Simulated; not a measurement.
Consider HfO2 (space group P4_2/nmc, No. 137; a = 3.5675 Å, c = 5.1667 Å).

All numbers come from an electronic-structure code, PBEsol, PAW, cutoff 420 eV, without spin-orbit coupling, earlier PAW set.

One change was made to it. Results:

The volume per atom falls by 2.12 Å³ (10.96 Å³ → 8.84 Å³); the band gap drops by 0.48 eV to 4.09 eV.

Which change produced these results?
A. pressure 30 GPa
B. pressure −2 GPa
C. pressure 75 GPa
D. pressure −1 GPa

C, pressure 75 GPa. Under this load the tetragonal cell relaxes into the cubic fluorite structure (Fm-3m), so the changes include that of the structure; at 30 GPa it is still tetragonal. For comparison, the band gap in the other runs: pressure 30 GPa gives 4.30 eV; pressure −1 GPa gives 4.58 eV; pressure −2 GPa gives 4.58 eV.

Spin-orbit coupling, missing from the scalar runs, can matter with Hf. Load acts through the strain it causes; cell and atoms are relaxed under it. Stability against distortions was not tested. Competing high-pressure phases were not computed. This is not the structure that HfO2 has at room temperature and ambient pressure.
